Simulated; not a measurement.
**A computed series for V4GaS8: response to strain**

Take V₄GaS₈ (space group F-43m, No. 216) as the base.

```yaml
crystal:
  lattice:
    - [0.00000, 4.75421, 4.75421]
    - [4.75421, 0.00000, 4.75421]
    - [4.75421, 4.75421, 0.00000]
  atoms:
    - { symbol: V, position: [0.60388, 0.60388, 0.18836] }
    - { symbol: V, position: [0.60388, 0.18836, 0.60388] }
    - { symbol: V, position: [0.18836, 0.60388, 0.60388] }
    - { symbol: V, position: [0.60388, 0.60388, 0.60388] }
    - { symbol: Ga, position: [0.00000, 0.00000, 0.00000] }
    - { symbol: S, position: [0.86241, 0.86241, 0.41276] }
    - { symbol: S, position: [0.86241, 0.41276, 0.86241] }
    - { symbol: S, position: [0.41276, 0.86241, 0.86241] }
    - { symbol: S, position: [0.86241, 0.86241, 0.86241] }
    - { symbol: S, position: [0.36948, 0.36948, 0.89156] }
    - { symbol: S, position: [0.36948, 0.89156, 0.36948] }
    - { symbol: S, position: [0.89156, 0.36948, 0.36948] }
    - { symbol: S, position: [0.36948, 0.36948, 0.36948] }
```

Cartesian axes are those of the cell as printed.

Strains are applied to the cell and any free atomic positions relax; under biaxial strain the out-of-plane vector relaxes too.

Method: PBEsol, PAW, 420 eV (without spin-orbit coupling).

Notes on the quantities. energy relative to the base: free energy F.

| change | energy relative to the base | shortest interatomic distance |
|---|---|---|
| base | 0 meV/atom | 2.257 Å |
| biaxial strain +2.12 %, plane normal [001], relaxed out of plane | +6.8 meV/atom | 2.252 Å |
| isotropic strain −1.14 % | +5.7 meV/atom | 2.241 Å |
| uniaxial strain ε_xx = −5.93 % | +28 meV/atom | 2.227 Å |

Without a gap, meshes like the base's 7×7×7 leave anisotropic stresses uncertain by several tenths of a GPa, and small strain energies with them. Whether these cells are dynamically stable was not tested. Starting moments died away, wholly or in part, for the base; another magnetic solution may exist. All final runs are without spin polarisation. An odd electron count without spin: V4GaS8.
